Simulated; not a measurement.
Start from NbN in the rock salt structure (space group Fm-3m, No. 225; a = 4.4212 Å).

(Cell as relaxed with PBE.)

Levels (PAW, earlier PAW set): PBE (420 eV, scalar-relativistic without spin-orbit coupling); r2SCAN (500 eV, spin-orbit coupling left out).

Each level relaxes its own structure.

| base | PBE | r2SCAN |
|---|---|---|
| volume per atom | 10.80 Å³ | 10.73 Å³ |
| lattice parameter a | 442.1 pm | 441.2 pm |
| band gap | zero | zero |

One thing is altered: a hydrostatic pressure of 4.2 GPa.

```tsv
quantity	PBE	r2SCAN
volume per atom	10.66 Å³	[?]
band gap	zero	[?]
```

Q: Given the PBE results, estimate those of r2SCAN.

A: 
- volume per atom, r2SCAN: 10.60 Å³
- band gap, r2SCAN: zero

PBE's volume per atom lies 0.06 Å³ above r2SCAN's (0.6 %); the two agree on the band gap. Neither level is exact; r2SCAN is the comparison here, not a measurement.

Load acts through the strain it causes; cell and atoms are relaxed under it. No phonon test of stability was made. The final runs are not spin-polarised.
